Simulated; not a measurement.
**Amorphous Zr₂₀O₄₃W**

Preparation: random packing, a CHGNet melt and quench, and a DFT relaxation. O atoms were pushed apart under 1.9 Å during the dynamics, to hinder bonds among them. The hot cell started wider than the set density and was brought back towards it in steps. It is the lowest in DFT energy of 2 quenches. It is a model cell: composition and starting density were chosen by hand, and all elements were melted together. No dispersion term was used.

Methods: PBE, scalar-relativistic without spin-orbit coupling; r2SCAN, scalar-relativistic without spin-orbit coupling; HSE06, scalar-relativistic without spin-orbit coupling. Geometry, pressure, stress and energy are those of the PBE run. Its sampling: a 2×2×2 Γ-centred mesh; Fermi-Dirac width 0.02 eV; no spin polarisation. Other functionals are single points at the zone centre (r2SCAN at 500 eV; exact exchange cut at the cell's faces), free to take moments where seeds were set. At PBE the levels at both edges of the gap are localised (band-tail or defect states), and the nearest spread-out levels lie 3.8 eV apart at the zone centre.

The number of atoms in the cell is 64, the density (held, not predicted) is 5.41 g/cm³ and the volume per atom is 12.93 Å³. The pressure on a 2×2×2 Γ-centred mesh is -1.84 GPa and the largest force and stress component on that mesh (the relaxation ran on the zone centre alone) comes out as 0.09 eV/Å and 1.9 GPa. The energy relative to monoclinic ZrO2 + WO3 (P4/nmm) (lowest mix at this level among the phases computed, not always the ambient ones) comes out as 0.135 eV/atom and the gap between localised states on a 2×2×2 Γ-centred mesh (PBE) is 2.76 eV. The gap between localised states at the zone centre (PBE) is 2.84 eV. The gap between localised states at the zone centre (r2SCAN) is 3.12 eV and the gap between localised states at the zone centre (HSE06) is 4.16 eV.

Bonds are counted up to Zr-Zr 3.41 Å, Zr-O 2.92 Å, Zr-W 3.22 Å, O-O 1.58 Å, O-W 2.51 Å, W-W 3.04 Å. Two cations that share two anions don't count as bonded, nor two that share one unless they lie closer than Zr-Zr 3.32 Å, Zr-W 3.14 Å, W-W 2.95 Å.

| Item | Result |
|---|---|
| Mean coordination of Zr by anions | 6.80 (6 with 6, 12 with 7, 2 with 8) |
| Mean coordination of O | 3.30 (2 with 2, 26 with 3, 15 with 4) |
| Mean coordination of W by anions | 6.00 (1 with 6) |
| Mean Zr-O bond | 2.200 Å (spread 0.172 Å, 136 counted) |
| Mean O-W bond | 1.956 Å (spread 0.125 Å, 6 counted) |

Its density started from a set value of 5.41 g/cm³. The simulated quench (nominally 450 K/ps over its main leg) is rapid and tends to freeze in more defects than a deposited or slowly cooled glass has. One small periodic cell is one sample of the glass; other quenches scatter about these values. The volume was held where the preparation left it and the shape relaxed, at a PBE pressure of -1.8 GPa (tension). Stress components on the final sampling reach 1.9 GPa.
